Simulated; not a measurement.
Functionals compared on OH on the 1x1 (101) surface of anatase TiO2 (cut with top plane O), one in a 2x1 cell, started at the site 'over Ti at depth 0.9 Å', in the program (plane waves, PAW). The structure was relaxed with PBE; the other rows are single points on it, each with its references at the same level. Cutoff 420 eV (500 eV for r2SCAN). The points keep PBE's geometry, so the relaxation of a polaron and the settling of charge on one site are left out.

Slab: 38 atoms, 9.4 Å thick at the start under the adsorbate (thin: gaps and levels are the slab's own); k 3x4x1, smearing 0.01 eV, dipole-corrected; 14 atoms held, the rest relaxed; no symmetry held; spin-polarised, ending with about 1.0 μB a cell; orders that need a larger cell were not tried, no spin-orbit, no U, no dispersion correction. At the end it is bonded to Ti. In PBE this state lies 0.06 eV over the lowest of the starts that converged ('top O #2'). These notes are the PBE run's. r2SCAN: The program's check for a lower electronic state was not made. Adsorption energies are against H2O(g) − ½ H2(g). A negative adsorption energy means that the adsorbate is more stable on the surface than in its reference.

```
functional  adsorption energy (eV)  gap of the slab on its k-mesh (eV)  highest filled level below the top vacuum level (eV)  magnetic moment of the cell (μB)  rough cost of the single point
----------  ----------------------  ----------------------------------  ----------------------------------------------------  --------------------------------  ------------------------------
PBE                           2.35                                0.81                                                  7.16                              1.00                               –
RPBE                          2.46                                0.84                                                  7.04                              1.00         roughly 11 core-minutes
r2SCAN                  (withheld)                          (withheld)                                            (withheld)                              1.00  around 18 core-minutes (rough)
```

Problem. Some entries are withheld; supply them.

Solution. 
- r2SCAN, adsorption energy (eV): 2.17
- r2SCAN, gap of the slab on its k-mesh (eV): 1.40
- r2SCAN, highest filled level below the top vacuum level (eV): 7.33

The program is an electronic-structure code.
